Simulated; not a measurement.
Start of a relaxation of hBN-covered Cu-slab on MoS2 (a run towards one local minimum of the spacing) (MoS2 trigonal-prismatic (1H); layers strained to one cell):

```xyz
93
Lattice="8.3447 0.0000 0.0000 -4.1723 7.2267 0.0000 0.0000 0.0000 33.2400" Properties=species:S:1:pos:R:3 pbc="T T T"
S      1.7881     0.3441     9.0000
S      1.1921     3.4413     9.0000
S      0.5960     6.5384     9.0000
S      4.1723     2.4089     9.0000
S      3.5763     5.5060     9.0000
S      7.1526     1.3765     9.0000
S     -1.7881     4.4737     9.0000
Mo     0.5960     1.7206    10.5600
Mo     0.0000     4.8178    10.5600
Mo     3.5763     0.6883    10.5600
Mo     2.9802     3.7854    10.5600
Mo     2.3842     6.8826    10.5600
Mo     5.9605     2.7530    10.5600
Mo    -2.9802     5.8502    10.5600
S      1.7881     0.3441    12.1200
S      1.1921     3.4413    12.1200
S      0.5960     6.5384    12.1200
S      4.1723     2.4089    12.1200
S      3.5763     5.5060    12.1200
S      7.1526     1.3765    12.1200
S     -1.7881     4.4737    12.1200
N     -0.6954     3.6133    15.0200
N     -0.6954     6.0222    15.0200
N     -2.7816     7.2267    15.0200
N      1.3908     2.4089    15.0200
N      1.3908     4.8178    15.0200
N      3.4769     1.2045    15.0200
N      3.4769     3.6133    15.0200
N      3.4769     6.0222    15.0200
N      1.3908     7.2267    15.0200
N      5.5631     2.4089    15.0200
N     -2.7815     4.8178    15.0200
N     -0.6954     1.2045    15.0200
B      0.6954     3.6133    15.0200
B      0.6954     6.0222    15.0200
B     -1.3908     7.2267    15.0200
B      2.7816     2.4089    15.0200
B      2.7816     4.8178    15.0200
B      4.8677     1.2045    15.0200
B      4.8677     3.6133    15.0200
B     -3.4769     6.0222    15.0200
B      6.9539     0.0000    15.0200
B     -1.3908     2.4089    15.0200
B     -1.3908     4.8178    15.0200
B      0.6954     1.2045    15.0200
Cu    -0.6954     3.6133    18.1200
Cu    -0.6954     6.0222    18.1200
Cu    -2.7816     7.2267    18.1200
Cu     1.3908     2.4089    18.1200
Cu     1.3908     4.8178    18.1200
Cu     3.4769     1.2045    18.1200
Cu     3.4769     3.6133    18.1200
Cu     3.4769     6.0222    18.1200
Cu     1.3908     7.2267    18.1200
Cu     5.5631     2.4089    18.1200
Cu    -2.7815     4.8178    18.1200
Cu    -0.6954     1.2045    18.1200
Cu     0.0000     4.8178    20.1600
Cu     4.1723     0.0000    20.1600
Cu     2.0862     1.2045    20.1600
Cu     2.0862     3.6133    20.1600
Cu     2.0862     6.0222    20.1600
Cu     4.1723     2.4089    20.1600
Cu     4.1723     4.8178    20.1600
Cu     0.0000     0.0000    20.1600
Cu     6.2585     1.2045    20.1600
Cu    -2.0862     3.6133    20.1600
Cu    -2.0862     6.0222    20.1600
Cu     0.0000     2.4089    20.1600
Cu     0.6954     3.6133    22.2000
Cu     0.6954     6.0222    22.2000
Cu    -1.3908     7.2267    22.2000
Cu     2.7816     2.4089    22.2000
Cu     2.7816     4.8178    22.2000
Cu     4.8677     1.2045    22.2000
Cu     4.8677     3.6133    22.2000
Cu    -3.4769     6.0222    22.2000
Cu     6.9539     0.0000    22.2000
Cu    -1.3908     2.4089    22.2000
Cu    -1.3908     4.8178    22.2000
Cu     0.6954     1.2045    22.2000
Cu    -0.6954     3.6133    24.2400
Cu    -0.6954     6.0222    24.2400
Cu    -2.7816     7.2267    24.2400
Cu     1.3908     2.4089    24.2400
Cu     1.3908     4.8178    24.2400
Cu     3.4769     1.2045    24.2400
Cu     3.4769     3.6133    24.2400
Cu     3.4769     6.0222    24.2400
Cu     1.3908     7.2267    24.2400
Cu     5.5631     2.4089    24.2400
Cu    -2.7815     4.8178    24.2400
Cu    -0.6954     1.2045    24.2400
```

Calculation: PBE+D3(BJ) (plane waves to 420 eV, PAW). Scalar-relativistic, without spin–orbit coupling; the runs are not spin-polarised. Its k-point mesh 5×5×1, Fermi–Dirac width 0.05 eV. A dipole correction is on.

Held fixed: the whole cell; x and y of atoms 70, 71, 72, 73, 74, 75, 76, 77, 78, 79, 80, 81, 82, 83, 84, 85, 86, 87, 88, 89, 90, 91, 92, 93 are held; free forces relaxed under 0.02 eV/Å.

Q: What does it relax into, and how much energy is released?

A: The energy falls by 1.376 eV, and the end has space group P3, which the start had and the run cannot lower; the largest move of an atom within the cell is 0.379 Å (S4).

```xyz
93
Lattice="8.3447 0.0000 0.0000 -4.1723 7.2267 0.0000 0.0000 0.0000 33.2400" Properties=species:S:1:pos:R:3 pbc="T T T"
S      1.7861     0.3433     8.6248
S      1.1916     3.4397     8.6232
S      0.5976     6.5388     8.6232
S      4.1723     2.4089     8.6206
S      3.5766     5.5082     8.6248
S      7.1543     1.3752     8.6248
S     -1.7893     4.4749     8.6232
Mo     0.5962     1.7193    10.1932
Mo     0.0000     4.8178    10.1895
Mo     3.5745     0.6877    10.1888
Mo     2.9807     3.7872    10.1888
Mo     2.3852     6.8834    10.1932
Mo     5.9618     2.7517    10.1888
Mo    -2.9815     5.8507    10.1932
S      1.7882     0.3437    11.7629
S      1.1934     3.4408    11.7510
S      0.5958     6.5398    11.7510
S      4.1723     2.4089    11.7434
S      3.5759     5.5062    11.7629
S      7.1529     1.3768    11.7629
S     -1.7892     4.4727    11.7510
N     -0.6944     3.6038    14.8562
N     -0.7042     6.0262    14.8562
N     -2.7600     7.2274    15.3899
N      1.3889     2.3997    15.0251
N      1.3986     4.8234    14.8562
N      3.4672     1.1972    14.7911
N      3.4756     3.6254    14.7911
N      3.4668     6.0032    15.3899
N      1.3997     7.2297    15.0251
N      5.5742     2.4040    14.7911
N     -2.7886     4.8240    15.0251
N     -0.7068     1.2228    15.3899
B      0.6998     3.6112    14.8971
B      0.6951     6.0271    14.8971
B     -1.3986     7.2288    15.0200
B      2.7775     2.4107    14.8478
B      2.7873     4.8235    15.0200
B      4.8682     1.2000    14.8478
B      4.8713     3.6159    14.8478
B     -3.4699     6.0102    15.3267
B      6.9399     0.0000    15.3267
B     -1.3887     2.4010    15.0200
B     -1.3949     4.8151    14.8971
B      0.7023     1.2166    15.3267
Cu    -0.6974     3.6201    18.1555
Cu    -0.6885     6.0206    18.1555
Cu    -2.7706     7.2269    18.1335
Cu     1.3942     2.4142    18.1570
Cu     1.3860     4.8126    18.1555
Cu     3.4840     1.2068    18.1554
Cu     3.4755     3.6060    18.1554
Cu     3.4717     6.0126    18.1335
Cu     1.3845     7.2270    18.1570
Cu     5.5575     2.4138    18.1554
Cu    -2.7787     4.8121    18.1570
Cu    -0.7011     1.2138    18.1335
Cu     0.0000     4.8178    20.2958
Cu     4.1723     0.0001    20.2931
Cu     2.0869     1.2038    20.2792
Cu     2.0863     3.6133    20.2931
Cu     2.0865     6.0213    20.2785
Cu     4.1723     2.4089    20.2976
Cu     4.1714     4.8175    20.2792
Cu     0.0000     0.0000    20.2515
Cu     6.2587     1.2054    20.2792
Cu    -2.0863     3.6133    20.2931
Cu    -2.0856     6.0229    20.2785
Cu    -0.0009     2.4091    20.2785
Cu     0.6954     3.6133    22.4005
Cu     0.6954     6.0222    22.4005
Cu    -1.3908     7.2267    22.3967
Cu     2.7816     2.4089    22.4014
Cu     2.7816     4.8178    22.3967
Cu     4.8677     1.2044    22.4014
Cu     4.8677     3.6133    22.4014
Cu    -3.4769     6.0222    22.3837
Cu     6.9539     0.0000    22.3837
Cu    -1.3908     2.4089    22.3967
Cu    -1.3908     4.8178    22.4005
Cu     0.6954     1.2044    22.3837
Cu    -0.6954     3.6133    24.5438
Cu    -0.6954     6.0222    24.5438
Cu    -2.7816     7.2267    24.5327
Cu     1.3908     2.4089    24.5407
Cu     1.3908     4.8178    24.5438
Cu     3.4769     1.2044    24.5444
Cu     3.4769     3.6133    24.5444
Cu     3.4769     6.0222    24.5327
Cu     1.3908     7.2267    24.5407
Cu     5.5631     2.4089    24.5444
Cu    -2.7816     4.8178    24.5407
Cu    -0.6954     1.2044    24.5327
```
